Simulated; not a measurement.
Abridged output:

```
Relaxation: its limit of steps is 50 (relax.max_steps)
Pseudopotential: Tl, paw, valence charge 13
Pseudopotential: Cl, paw, valence charge 7
Crystal: 2 atoms, lattice volume = 58.432 Å³
Basis set: ecut = 420 eV, 1173 PW (Γ), exchange–correlation on 54×54×54 points (8 copies of the dense FFT grid, shifted against one another)
Bands: 14, of which v1, the nominal top of the filled ones, is band 10 counted from 1 (9 counted from 0)
Symmetry: 16 space group operations
k-points: 75 of 729
Functional: x = pbe(κ = 0.804, μ = 0.2195149727645171), c = pbe(β = 0.06672455060314922)
SCF iter   1: F=—  HF=-12525.609126 eV  |F-HF|=—  |Δ(HF+E_count)|=         —  Δρ=5.44e-4  dr2=2.07e-4  ethr=1.77e-3  ⟨swp⟩=6.1  Hψ=5798  notcnv=0
SCF iter   2: F=—  HF=-12525.608634 eV  |F-HF|=—  |Δ(HF+E_count)|=   4.92e-4  Δρ=1.14e-3  dr2=1.46e-3  ethr=1.04e-6  ⟨swp⟩=2.9  Hψ=2602  notcnv=0
SCF 1 converged in 10 iterations: F = -12525.608213 eV  dr2 = 2.13e-11
relax step   1: F+E_penalty+E_count = -12525.60821295 eV  Δ(F+E_penalty+E_count) = +0.000e0 eV  max|allowed force component| = 6.508e-30 eV/Å  Δτ_max = 0.0000 Å  P = +0.341 GPa  Ω = 58.432 Å³  fix = [a, b, gamma]  reactions: a +0.475, b +0.475 GPa  (10 SCF iters, dr2 threshold 1.00e-7 eV, accepted)
[... steps on the carried basis left out ...]
relax step   3: F+E_penalty+E_count = -12525.60822197 eV  Δ(F+E_penalty+E_count) = +9.063e-7 eV  max|allowed force component| = 1.787e-31 eV/Å  Δτ_max = 0.0000 Å  P = +0.299 GPa  Ω = 58.534 Å³  energy of the carried Pulay correction = -1.419e-5 eV  fix = [a, b, gamma]  reactions: a +0.449, b +0.449 GPa  (4 SCF iters, dr2 threshold 3.82e-9 eV, accepted)
Crystal: 2 atoms, lattice volume = 58.534 Å³
SCF iter   1: F=—  HF=-12525.608240 eV  |F-HF|=—  |Δ(HF+E_count)|=         —  Δρ=7.17e-6  dr2=2.62e-8  ethr=5.66e-6  ⟨swp⟩=2.7  Hψ=8249  notcnv=0
SCF iter   2: F=—  HF=-12525.608237 eV  |F-HF|=—  |Δ(HF+E_count)|=   2.54e-6  Δρ=7.26e-6  dr2=4.00e-8  ethr=1.31e-10  ⟨swp⟩=2.7  Hψ=2172  notcnv=0
SCF 4 converged in 7 iterations: F = -12525.608237 eV  dr2 = 4.50e-13
SCF converged after 7 iterations
Free energy (F): -12525.608237 eV
Internal energy: -12525.608237 eV  (E = F + TS)
E sigma→0 (E₀):  -12525.608237 eV
Fermi energy:    5.824691 eV
--- Forces (eV/Å), atoms counted from 1 ---
  atom   1  Tl     0.00000000     0.00000000     0.00000000
  atom   2  Cl    -0.00000000     0.00000000     0.00000000
--- Stress (GPa, compression-positive) ---
        0.448967      -0.000000       0.000000
       -0.000000       0.448967       0.000000
        0.000000       0.000000       0.000198
  P = ⅓ Tr σ = 0.2994 GPa (2.994 kbar)
--- Relaxed structure (3 steps of the walk, 3 accepted, 1 SCFs on fresh bases) ---
  cell:  # Å, volume = 58.5342 Å³
    - [3.8610654736, 2.362415912048608e-112, -9.581500668839003e-35]
    - [2.362415912048608e-112, 3.8610654736, 9.102425635397053e-34]
    - [-9.72667492133701e-35, 9.240341175270161e-34, 3.9264067948809145]
  atoms:
    - { symbol: Tl, position: [-6.237868153301858e-47, -7.014486034471801e-36, -1.2476013718084419e-36] }
    - { symbol: Cl, position: [0.5, 0.5, 0.5] }
```

Question: What was computed, and what are the main results?

Answer: TlCl, 2 atoms in the cell, with PBE, scalar-relativistic without spin-orbit coupling. The last SCF converged to F = -12525.608237 eV, or -6262.8041 eV per atom, at a pressure of 0.30 GPa. The total energy compares only with runs of the same code, potentials and settings.

With Tl present, leaving out spin-orbit coupling can change the band edges. The cells carry an imposed strain or load. Stability against distortions was not tested. The cell was made from TlCl in the CsCl type structure (space group Pm-3m, No. 221) by this change: biaxial strain −1.00 %, plane normal [001], relaxed out of plane.

Keys are those of the program.
